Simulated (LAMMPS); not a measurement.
Pressure dependence of HgSe (zinc blende) at 1360 K, from the melt.

Level of theory: classical MD, pair style sw, file CdTeZnSeHgS0.sw (LAMMPS).

| P (GPa) | state | volume | coordination number of Hg by Se | self-diffusion coefficient of Hg (not corrected for cell size) |
|---|---|---|---|---|
| 0 | liquid | 31.55 ± 0.06 Å³/atom | 3.74 (counted to 3.62 Å) | (6.73 ± 0.07) × 10^-5 cm²/s |
| 2 | liquid | 27.121 ± 0.009 Å³/atom | 4.55 (counted to 3.66 Å) | (4.67 ± 0.08) × 10^-5 cm²/s |
| 5 | liquid | 25.259 ± 0.006 Å³/atom | 5.38 (counted to 3.78 Å) | (3.31 ± 0.07) × 10^-5 cm²/s |

Caution: a run this short can hold a crystal over, or a liquid under, the potential's own melting point, which these runs don't give.

Caution: the real compound melts congruently only under the pressure of its own vapour and loses its more volatile element when open.

States go by the mean squared displacement: a species diffuses where it passes 1.5 Å², still rises and gives D over 1e-6 cm²/s; a crystal has left its structure where atoms lie 0.35 Å off their sites on average or a cubic box changes its shape by 3 %, or the axial ratios of another lie 8 % off the starting cell's, which the potential's own relaxation can also do.

Errors of D are the spread over four groups of atoms in one short run; a floor of about 5 %, a picked value, is safer.

The ± values are statistical; the model's systematic error is not in them.
